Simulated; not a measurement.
A working input for CeBe13 (Fm-3c, 28 atoms in the cell) (DFT, PBEsol, plane waves, default PAW files made with PBE):

Input:
```yaml
crystal:
  lattice:
    - [0.00000000, 5.26945200, 5.26945200]
    - [5.26945200, 0.00000000, 5.26945200]
    - [5.26945200, 5.26945200, 0.00000000]
  atoms:
    - { symbol: Ce, position: [0.25000000, 0.25000000, 0.25000000], spin: 1.0 }
    - { symbol: Ce, position: [0.75000000, 0.75000000, 0.75000000], spin: 1.0 }
    - { symbol: Be, position: [0.00000000, 0.00000000, 0.00000000] }
    - { symbol: Be, position: [0.50000000, 0.50000000, 0.50000000] }
    - { symbol: Be, position: [0.28990000, 0.93770000, 0.06230000] }
    - { symbol: Be, position: [0.78990000, 0.43770000, 0.21010000] }
    - { symbol: Be, position: [0.93770000, 0.28990000, 0.71010000] }
    - { symbol: Be, position: [0.43770000, 0.78990000, 0.56230000] }
    - { symbol: Be, position: [0.71010000, 0.06230000, 0.93770000] }
    - { symbol: Be, position: [0.56230000, 0.21010000, 0.43770000] }
    - { symbol: Be, position: [0.06230000, 0.71010000, 0.28990000] }
    - { symbol: Be, position: [0.21010000, 0.56230000, 0.78990000] }
    - { symbol: Be, position: [0.06230000, 0.28990000, 0.93770000] }
    - { symbol: Be, position: [0.21010000, 0.78990000, 0.43770000] }
    - { symbol: Be, position: [0.71010000, 0.93770000, 0.28990000] }
    - { symbol: Be, position: [0.56230000, 0.43770000, 0.78990000] }
    - { symbol: Be, position: [0.93770000, 0.71010000, 0.06230000] }
    - { symbol: Be, position: [0.43770000, 0.56230000, 0.21010000] }
    - { symbol: Be, position: [0.28990000, 0.06230000, 0.71010000] }
    - { symbol: Be, position: [0.78990000, 0.21010000, 0.56230000] }
    - { symbol: Be, position: [0.78990000, 0.56230000, 0.43770000] }
    - { symbol: Be, position: [0.93770000, 0.06230000, 0.28990000] }
    - { symbol: Be, position: [0.43770000, 0.21010000, 0.78990000] }
    - { symbol: Be, position: [0.28990000, 0.71010000, 0.93770000] }
    - { symbol: Be, position: [0.21010000, 0.43770000, 0.56230000] }
    - { symbol: Be, position: [0.71010000, 0.28990000, 0.06230000] }
    - { symbol: Be, position: [0.56230000, 0.78990000, 0.21010000] }
    - { symbol: Be, position: [0.06230000, 0.93770000, 0.71010000] }
basis:
  ecutwfc: 30.9 Ry
kpoints:
  mp_grid: { grid: [4, 4, 4] }
hamiltonian:
  xc: pbesol
  pseudopotentials: { kind: paw }
magnetization:
  spin_polarized: true
scf:
  occupations: { method: cold, width: 0.0037 Ry }
output:
  forces: true
  eigenvalues: true
  stress: true
```

The run converged in 16 iterations: free energy E − TS (on the zero of these files) -15321.7850 eV; Fermi level (on the code's own zero) 7.84 eV; pressure -9.01 GPa; largest force (vector length) 0.114 eV/Å; size of the cell's spin moment 1.36 μB. Each of these slips is then made, one at a time:

(1)
```diff
+  max_iter: 4
```

(2)
```diff
-  occupations: { method: cold, width: 0.0037 Ry }
+  occupations: { method: fixed }
```

Task: Predict the outcome of each change.

Result: 
(1) An iteration limit that is too low. The run ended unconverged after 4 iterations.
```
did not converge after 4 iterations: dr2 = 2.65e1 (threshold 1.00e-7), under the density mixer `msr1`, which `scf.mixing.algorithm: auto` chose by the deck's other keys (type `scf.mixing.algorithm: msr1` to keep it); raise `scf.max_iter`, which need not help a stalled SCF, or adjust the mixing (`scf.mixing`) or, under a smearing, its width (`scf.oc [...]
```

(2) Fixed occupations in a spin-polarised run with a free moment. The program stopped before any SCF iteration.
```
Error: inconsistent input (scf.occupations.method, magnetization): a σ = 0 step fill (method: fixed, or a smearing width below the step floor) with no hard lock on the total moment puts the same N_el/2 bands in each spin channel, which gives a total moment of zero, but the starting moments sum to +2.0000 μB; make the starting moments (crystal.atoms [...]
```

The starting cell comes from a database of published, mostly measured structures (it also holds non-ambient and calculated ones), without a prior relaxation at this level. Its lattice was rescaled by a random factor within 2.5 % of one. The magnetic order is the one reached from the typed start; others were not searched systematically. With U or open f shells several self-consistent states can exist. The f electrons are in the valence without U or exact exchange, which can misplace them near the Fermi level. Spin-orbit terms, which matter for f shells, are left out. In the base run, with a pressure of about -9 GPa the cell is away from its equilibrium volume at this level. The program's pressure includes its estimate of the finite-basis (Pulay) stress.

Left out of this page: 4 runs of the series with a known weakness of the program; 1 run of the series stopped by limits of time or memory.
